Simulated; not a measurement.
# InP: energy against volume

InP (zinc blende, F-43m, 25.392 Å³/atom at rest, cube axes along x, y and z) under an equal strain ε along all three axes. PBEsol in a plane-wave DFT program (PAW, default set), 420 eV, 10×10×10 Γ-centred mesh, Fermi-Dirac smearing 0.05 eV; ions are relaxed within the symmetry of each cell.

Here V stands for volume and E for E less E0.

| volume (Å³/atom) | E less E0 (meV/atom) | pressure (GPa) |
|---|---|---|
| 23.174 | ? | ? |
| 23.899 | 20.49 | 4.65 |
| 24.266 | 11.31 | 3.36 |
| 24.638 | 4.94 | 2.16 |
| 25.013 | 1.21 | 1.04 |
| 25.392 | 0.00 | 0.00 |
| 25.775 | 1.18 | -0.97 |
| 26.161 | 4.61 | -1.86 |
| 26.552 | 10.17 | -2.69 |
| 26.946 | 17.76 | -3.45 |

Question: Fit E against V with the third-order Birch-Murnaghan form, a cubic in V^(-2/3), and predict the withheld value at V = 23.174.

Answer: With u = V^(-2/3) - 0.1158, the rows have u = 0.0047258, 0.0035075, 0.0023036, 0.0011202, -0.0000462, -0.0011957, -0.0023258, -0.0034426, -0.0045405. Least squares gives E = 0.005 + 77.2·u + 889200·u² + 2448309·u³. Residuals (row less fit): 0.003, -0.011, 0.009, -0.001, -0.003, 0.000, 0.005, -0.008, 0.003; standard error 0.008 (degrees of freedom: 5). Its minimum lies at u = -0.0000434, so V0 = (0.1157566)^(-3/2) = 25.39. There d²E/du² = 1778000, so B0 = (4/9) × 25.39^(-7/3) × 1778000 × 0.160218 = 66.8 GPa (the last factor turns the table's units into GPa). At the withheld row, u = 0.0072267, so E = 0.005 + 77.2 × 0.0072267 + 889200 × 0.0072267² + 2448309 × 0.0072267³ = 47.926 meV/atom. The calculation gives 47.85 meV/atom, 0.076 meV/atom below the prediction (0.2 % of the range of E in the table). The row lies outside the fitted rows, so this is an extrapolation. From the scatter of the fitted rows alone, a prediction at this place has a standard error of 0.038 meV/atom, so the miss is 2.0 times that.

Other structures, which can take over under pressure, weren't tried. Rows are the converged runs of the series near zero and its far end; series whose fitted rows scatter by over a few per cent of the range, as at a crossing or softening among them, aren't shown in this form.
